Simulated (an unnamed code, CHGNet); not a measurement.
InAs (zinc blende), {110} plane, cut in the gap of 2.19 Å between AsIn and AsIn layers, slip along 1/2<110>

One fault in a tilted periodic cell of 8 layers (17.498 Å high, held); atoms relax along the normal alone, which with the held height raises the peaks somewhat. Slip vector 4.375 Å long. Levels: PBE (unnamed code, plane waves, PAW) and the machine-learned potential CHGNet 0.3.0.

Spin-orbit coupling is left out.

```
fraction of slip  CHGNet γ (mJ/m²)  PBE γ (mJ/m²)
----------------  ----------------  -------------
0.000                            0              0
0.083                          7.3             34
0.167                           25            139
0.250                           61            315
0.333                          119            548
0.417                          164            ___
0.500                          181            ___
0.583                          164            ___
0.667                          119            546
0.750                           61            313
0.833                           25            137
0.917                          7.3             32
```

### Question
Fill in the missing entries.

### Answer

- 0.417, PBE γ (mJ/m²): 783
- 0.500, PBE γ (mJ/m²): 901
- 0.583, PBE γ (mJ/m²): 783

At the PBE peak CHGNet gives 20 % of the PBE energy.
